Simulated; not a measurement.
The parent structure is CuI in the wurtzite structure (space group P6_3mc, No. 186).

```xyz
4
Lattice="4.1870 0.0000 0.0000 -2.0935 3.6260 0.0000 0.0000 0.0000 6.8978" Properties=species:S:1:pos:R:3 pbc="T T T"
Cu     2.0935     1.2087     6.0268
Cu     0.0000     2.4174     2.5779
I      2.0935     1.2087     3.4577
I      0.0000     2.4174     0.0088
```

Method: PBEsol/PAW, without spin-orbit coupling.

Before the change:

The electron mass is 0.13 mₑ along c, 0.15 mₑ across (at Γ).

The change: the cell is scaled by 0.9449 in all directions, atoms relaxed at fixed cell.

**Question.** How does this affect the energy relative to the base and electron mass?

**Answer.** The energy grows by 139 meV/atom; the electron mass becomes 0.14 mₑ along c, 0.17 mₑ across (at Γ) (base: 0.13 mₑ along c, 0.15 mₑ across (at Γ)).

Spin-orbit coupling, missing from the scalar runs, can matter with I. The levels and masses belong to the bands next to the band gap. The cells carry an imposed strain or load. Masses are band curvatures over ±0.01 Å⁻¹ around the edge. No phonon test of stability was made. The final runs are not spin-polarised. This is not the structure that CuI has at room temperature and ambient pressure.
